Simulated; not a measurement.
# (SrSnO3)2/(BaSnO3)1 cubic perovskite (001) superlattice on KTaO3 (SrSnO3 held in this type, which need not be the stable form; untilted and non-polar, as the cell's symmetry holds it, where a distortion can lie lower)

A (001) superlattice of 2 unit cells of SrSnO3 and 1 of BaSnO3 (both in the cubic perovskite type), in-plane lattice that of KTaO3; the cell holds Sr2O9Sn3Ba1 (SrSnO3 held in this type, which need not be the stable form; untilted and non-polar, as the cell's symmetry holds it, where a distortion can lie lower).

These are PBE (plane waves to 420 eV, PAW) values and carry that method's errors. Scalar-relativistic, without spin–orbit coupling. Its k-point mesh 8×8×3, Fermi–Dirac width 0.01 eV.

- period: 12.58 Å
- in-plane lattice vector: 4.025 Å
- strain of bulk SrSnO3 held on this lattice, in plane and along the normal: -2.01 %, then +1.18 %
- strain of bulk BaSnO3 held on this lattice, in plane and along the normal: -3.63 %, then +2.53 %
- PBE gap of the superlattice over the mesh and listed points off it: 1.23 eV

```xyz
15
Lattice="4.0246 0.0000 0.0000 0.0000 4.0246 0.0000 0.0000 0.0000 12.5850" Properties=species:S:1:pos:R:3 pbc="T T T"
Sr     0.0000     0.0000     0.0041
O      2.0123     2.0123    -0.0038
Sn     2.0123     2.0123     2.0749
O      2.0123     0.0000     2.0749
O      0.0000     2.0123     2.0749
Sr     0.0000     0.0000     4.1457
O      2.0123     2.0123     4.1536
Sn     2.0123     2.0123     6.2326
O      2.0123     0.0000     6.1987
O      0.0000     2.0123     6.1987
Ba     0.0000     0.0000     8.3674
O      2.0123     2.0123     8.3674
Sn     2.0123     2.0123    10.5021
O      2.0123     0.0000    10.5361
O      0.0000     2.0123    10.5361
```
